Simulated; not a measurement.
Response to strain in Cs2AgBiBr6

Take Cs2AgBiBr6 (space group Fm-3m, No. 225; a = 11.477 Å) as the base. Axes: x, y, z lie along the cube axes.

Strains are applied to the cell and any free atomic positions relax; under biaxial strain the out-of-plane vector relaxes too.

Calculations: PBE, without spin-orbit coupling, earlier PAW set.

| change | gap character | volume per atom | smallest direct gap | band gap |
|---|---|---|---|---|
| base | indirect, X → L | 37.79 Å³ | 2.31 eV | 1.33 eV |
| biaxial strain −4.07 %, plane normal [001], relaxed out of plane | indirect, X → N | 36.33 Å³ | 2.24 eV | 1.04 eV |
| biaxial strain −0.96 %, plane normal [110], relaxed out of plane | indirect, X → R | 37.47 Å³ | 2.30 eV | 1.26 eV |
| isotropic strain −3.34 % | indirect, X → L | 34.13 Å³ | 2.34 eV | 1.15 eV |
| uniaxial strain ε_yy = −0.57 % | indirect, M → N | 37.58 Å³ | 2.31 eV | 1.29 eV |
| uniaxial strain ε_zz = −3.52 % | indirect, M → N | 36.46 Å³ | 2.36 eV | 1.13 eV |
| uniaxial strain ε_zz = +0.39 % | indirect, X → N | 37.94 Å³ | 2.30 eV | 1.33 eV |

With Bi present, leaving out spin-orbit coupling can change the band edges. Whether these cells are dynamically stable was not tested. Labels are those of the standard path for the cell's own space group.
